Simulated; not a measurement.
# Unnamed-code run on CoO (R3m, 4 atoms in the cell): self-consistent single point

Level of theory: PBE (plane waves, PAW; the unnamed code).

Input:

Unnamed-code input:
```yaml
# CoO
crystal:
  lattice:
    - [4.238700, 2.119350, 2.119350]
    - [2.119350, 4.238700, 2.119350]
    - [2.119350, 2.119350, 4.238700]
  atoms:
    - { symbol: Co, position: [0.003405, 0.003405, 0.003405], spin: 3.0 }
    - { symbol: Co, position: [0.500000, 0.500000, 0.500000], spin: -3.0 }
    - { symbol: O, position: [0.250000, 0.250000, 0.250000] }
    - { symbol: O, position: [0.750000, 0.750000, 0.750000] }
basis:
  ecutwfc: 420.0
kpoints:
  mp_grid: { grid: [8, 8, 8] }
hamiltonian:
  xc: pbe
  pseudopotentials: { kind: paw }
magnetization:
  spin_polarized: true
scf:
  occupations: { method: fermi_dirac, width: 0.05 }
output:
  forces: true
  eigenvalues: true
  stress: true
```

Log, with long lists cut:

```
WARN dft: RAYON_NUM_THREADS=1 ignored (pool sized by the plan → 1); use --threads N
basis.fft_grid_basis auto: the FFT boxes are laid along the combinations [[1, 0, -1], [0, 1, -1], [0, 0, 1]] of the cell's own vectors, 2.997, 2.997 and 5.191 …
Pseudopotentials: kind: paw
Pseudopotential: Co, paw, valence charge 17
Pseudopotential: O, paw, valence charge 6
Crystal: 4 atoms, lattice volume = 38.077 Å³
Basis set: ecut = 420 eV, 707 PW (Γ), FFT grids on a1−a3, a2−a3, a3, exchange–correlation on 48×48×72 points (8 copies of the dense FFT grid, shifted against one another)
Bands: 32, of which v1, the nominal top of the filled ones, is band 23 counted from 1 (22 counted from 0)
Symmetry: 6 space group operations
Space group: R3m (ITA 160), of the structure as read, at distance tolerance 3.4e-5 Å
Magnetic group: BNS 160.65 (UNI 1295), of the structure as read, at distance tolerance 3.4e-5 Å
k-points: 65 of 512 (time reversal used)
Initial density: superposition of atomic densities (chi_scale 0.1, normalization cell, long waves kept (reshape's long-wave potential 0.01 eV rms))
Starting moments: Σ|m| = 6 μB on 2 of 4 sites
Starting magnetic order: compensated ferrimagnet; no operation exchanges its spin sublattices
Initial wavefunctions: pseudopotential atomic-orbital guess
Eigensolver: davidson
Functional: x = pbe(κ = 0.804, μ = 0.2195149727645171), c = pbe(β = 0.06672455060314922)
SCF iter   1: F=—  HF=-11383.095199 eV  |F-HF|=—  |Δ(HF+E_count)|=         —  Δρ=1.06e-1 (↑1.06e-1 ↓1.06e-1)  dr2=1.00e1  dr2_m=7.28e-1  M=0.002 μB ∫|m|=4.644 μB  β_m=0.30  ethr=3.10e-3  ⟨swp⟩=5.5  Hψ=15366  notcnv=0  defer=38
Mixer restart at iter 1: flushing history
all-band conjugate gradients solve this SCF's bands
preconditioner: auto → Kerker (q_TF=auto, 2.816 Å⁻¹)
spin=Collinear: Kerker preconditioning applied to the charge; magnetization (m = ρ↑ − ρ↓) channel mixes plain (no charge-response kernel on spin).
SCF iter   2: F=—  HF=-11383.841220 eV  |F-HF|=—  |Δ(HF+E_count)|=   7.46e-1  Δρ=4.11e-2 (↑4.11e-2 ↓4.11e-2)  dr2=1.42e0  dr2_m=1.60e-1  M=-0.000 μB ∫|m|=4.981 μB  β_m=0.37  ethr=3.10e-3  ⟨swp⟩=3.0  Hψ=10275  notcnv=0  defer=266
SCF iter   3: F=—  HF=-11384.356964 eV  |F-HF|=—  |Δ(HF+E_count)|=   5.16e-1  Δρ=2.12e-2 (↑2.11e-2 ↓2.12e-2)  dr2=3.17e-1  dr2_m=4.22e-2  M=-0.001 μB ∫|m|=5.048 μB  β_m=0.61  ethr=3.09e-3  ⟨swp⟩=2.0  Hψ=5954  notcnv=0  defer=264
SCF iter   4: F=—  HF=-11384.483142 eV  |F-HF|=—  |Δ(HF+E_count)|=   1.26e-1  Δρ=9.06e-3 (↑8.72e-3 ↓9.06e-3)  dr2=4.02e-2  dr2_m=4.29e-3  M=0.001 μB ∫|m|=5.112 μB  β_m=0.80  ethr=6.88e-4  ⟨swp⟩=3.1  Hψ=7181  notcnv=0  defer=268
SCF iter   5: F=—  HF=-11384.502684 eV  |F-HF|=—  |Δ(HF+E_count)|=   1.95e-2  Δρ=4.38e-3 (↑4.38e-3 ↓3.44e-3)  dr2=1.13e-2  dr2_m=7.29e-4  M=-0.009 μB ∫|m|=5.124 μB  β_m=0.81  ethr=8.74e-5  ⟨swp⟩=2.5  Hψ=7904  notcnv=0  defer=390
SCF iter   6: F=—  HF=-11384.502144 eV  |F-HF|=—  |Δ(HF+E_count)|=   5.39e-4  Δρ=2.75e-3 (↑2.75e-3 ↓2.22e-3)  dr2=3.68e-3  dr2_m=5.40e-4  M=0.010 μB ∫|m|=5.117 μB  β_m=0.77  ethr=2.46e-5  ⟨swp⟩=2.0  Hψ=7864  notcnv=0  defer=390
SCF iter   7: F=—  HF=-11384.502593 eV  |F-HF|=—  |Δ(HF+E_count)|=   4.49e-4  Δρ=1.93e-3 (↑1.43e-3 ↓1.93e-3)  dr2=1.15e-3  dr2_m=3.24e-4  M=-0.006 μB ∫|m|=5.115 μB  β_m=0.88  ethr=7.99e-6  ⟨swp⟩=2.6  Hψ=6925  notcnv=0  defer=390
   [... 8 lines left out ...]
SCF iter  16: F=—  HF=-11384.504500 eV  |F-HF|=—  |Δ(HF+E_count)|=   1.66e-7  Δρ=5.64e-5 (↑5.64e-5 ↓3.93e-5)  dr2=1.79e-6  dr2_m=2.83e-7  M=0.002 μB ∫|m|=5.113 μB  β_m=0.99  ethr=3.67e-9  ⟨swp⟩=2.0  Hψ=5188  notcnv=0  defer=390
SCF iter  17: F=—  HF=-11384.504500 eV  |F-HF|=—  |Δ(HF+E_count)|=   1.68e-7  Δρ=2.37e-5 (↑2.03e-5 ↓2.37e-5)  dr2=3.18e-7  dr2_m=4.42e-8  M=0.003 μB ∫|m|=5.113 μB  β_m=0.99  ethr=3.67e-9  ⟨swp⟩=2.5  Hψ=6229  notcnv=0  defer=390
SCF iter  18: F=—  HF=-11384.504500 eV  |F-HF|=—  |Δ(HF+E_count)|=   1.87e-7  Δρ=2.46e-5 (↑2.46e-5 ↓2.24e-5)  dr2=5.49e-7  dr2_m=5.19e-8  M=0.003 μB ∫|m|=5.113 μB  β_m=0.83  ethr=6.90e-10  ⟨swp⟩=2.0  Hψ=7191  notcnv=0  defer=390
SCF iter  19: F=—  HF=-11384.504500 eV  |F-HF|=—  |Δ(HF+E_count)|=   1.81e-8  Δρ=1.22e-5 (↑1.22e-5 ↓4.87e-6)  dr2=1.01e-7  dr2_m=1.13e-8  M=0.003 μB ∫|m|=5.113 μB  β_m=0.92  ethr=6.90e-10  ⟨swp⟩=2.0  Hψ=6866  notcnv=0  defer=390
SCF iter  20: F=—  HF=-11384.504500 eV  |F-HF|=—  |Δ(HF+E_count)|=  6.37e-11  Δρ=5.26e-6 (↑4.49e-6 ↓5.26e-6)  dr2=2.67e-8  dr2_m=1.49e-9  M=0.003 μB ∫|m|=5.113 μB  β_m=0.78  ethr=2.20e-10  ⟨swp⟩=2.5  Hψ=7114  notcnv=0  defer=390
SCF iter  21: F=-11384.504500 eV  HF=-11384.504500 eV  |F-HF|=1.94e-8  |Δ(HF+E_count)|=   3.71e-9  Δρ=6.81e-6 (↑6.81e-6 ↓4.27e-6)  dr2=2.48e-8  dr2_m=5.31e-9  M=0.003 μB ∫|m|=5.113 μB  ethr=5.81e-11  ⟨swp⟩=7.5  Hψ=17890  notcnv=0
SCF 1 converged in 21 iterations: F = -11384.504500 eV  dr2 = 2.48e-8
SCF converged after 21 iterations
Magnetization: 0.0032 μB (23.0016 up, 22.9984 down)
Absolute magnetization: 5.1141 μB (∫|ρ↑−ρ↓|, with the PAW one-centre terms)
Spin contamination: 2.4730 ħ² per cell (⟨S²⟩ above its minimum at these occupations)
Per-site moments (μB) at R_I (Å): [(2.360482706053884, 0.8624892343585241), (-2.3677527517192924, 0.874231875), (-0.010447331148266886, 0.874231875), (0.010956590298535634, 0.8624892343585241)]
Free energy (F): -11384.504500 eV
Harris-Foulkes:  -11384.504500 eV  (|F-HF|=1.94e-8)
Internal energy: -11384.447538 eV  (E = F + TS)
E sigma→0 (E₀):  -11384.476019 eV
Entropy (-TS):   -0.056962 eV (-14.241 meV/atom)
Fermi energy:    14.186252 eV
--- Per-component energies (eV) ---
  E_band       = -596.657440
  E_kinetic    = 1236.569659
  E_local      = -6830.072180  (includes V_loc(G=0)·N_el)
  E_nonlocal   = 1028.872908
  E_hartree    = 2807.657043
  E_xc         = -457.694703
  E_vxc        = -588.232259  (∫ρ·V_xc dr)
  E_paw        = -3354.458360  (= ΣΔE_a)
  E_vpaw       = -1059.118931  (= ΣTr[D̂ρ^β])
  E_aug_tail   = 0.004999  (compensation charges beyond the density's cutoff)
  E_ewald      = -5815.326905
  E_smearing   = -0.056962  (= −TS)
  E_closure    = 0.000000  (closes the sum)
  Σ components = -11384.504500   (vs F -11384.504500, Δ=0.00e0)
--- Forces (eV/Å), atoms counted from 1 ---
  atom   1  Co    -0.31425136    -0.31425136    -0.31425136
  atom   2  Co     0.17067777     0.17067777     0.17067777
  atom   3  O      0.06948273     0.06948273     0.06948273
  atom   4  O      0.07408819     0.07408819     0.07408819
  max |Σ_I F_I| component: 2.67e-6 eV/Å
--- Stress (GPa, compression-positive) ---
       -1.144132       3.399218       3.399218
        3.399218      -1.144132       3.399218
        3.399218       3.399218      -1.144132
  P = ⅓ Tr σ = -1.1441 GPa (-11.441 kbar)
  The stress holds the Pulay correction. Without it, at fixed plane waves, as pw.x and ABINIT print it: P = -1.8974 GPa
--- Band table (eV; the first three rows and the last of 130) ---
  k-point 0 ↑: bands = ["-82.5188", "-79.5851", "-45.9940", "-45.6994", "-45.6994", "-43.0005", "-42.8941", "-42.8941", "-6.0612", "-4.7243", "6.0771", "8.5555", "8.5555", "11.0771", "11.1468", "11.1468", "11.4721", "11.6367", "11.6367", "12.3028", [...]
  k-point 1 ↑: bands = ["-82.5185", "-79.5848", "-45.9934", "-45.7039", "-45.7005", "-42.9998", "-42.8995", "-42.8955", "-5.9125", "-4.7021", "6.3409", "8.4506", "8.5984", "9.8688", "10.5841", "10.6203", "11.4599", "11.8812", "11.9909", "12.4316", [...]
  k-point 2 ↑: bands = ["-82.5176", "-79.5838", "-45.9918", "-45.7147", "-45.7032", "-42.9981", "-42.9121", "-42.8986", "-5.5329", "-4.6419", "6.9881", "8.0150", "8.4464", "8.6853", "9.7685", "10.0166", "11.3970", "12.0992", "12.1365", "12.7852", [...]
  k-point 64 ↓: bands = ["-82.5137", "-79.5865", "-45.9645", "-45.7063", "-45.7063", "-43.0123", "-42.8908", "-42.8908", "-5.5970", "-5.2938", "7.8824", "8.2365", "8.9985", "8.9985", "9.9521", "9.9521", "11.7049", "11.7049", "11.7298", "13.4258", [...]
```

The run converged in 21 iterations.

The starting cell has typed, rounded lattice constants, without a prior relaxation at this level. Its lattice was rescaled by up to half a per cent. One atom was moved a little off its site on purpose. The magnetic order is the one reached from the typed start; others were not searched systematically. The unnamed code's pressure includes its estimate of the finite-basis (Pulay) stress. Without the estimate this run gives -1.90 GPa.
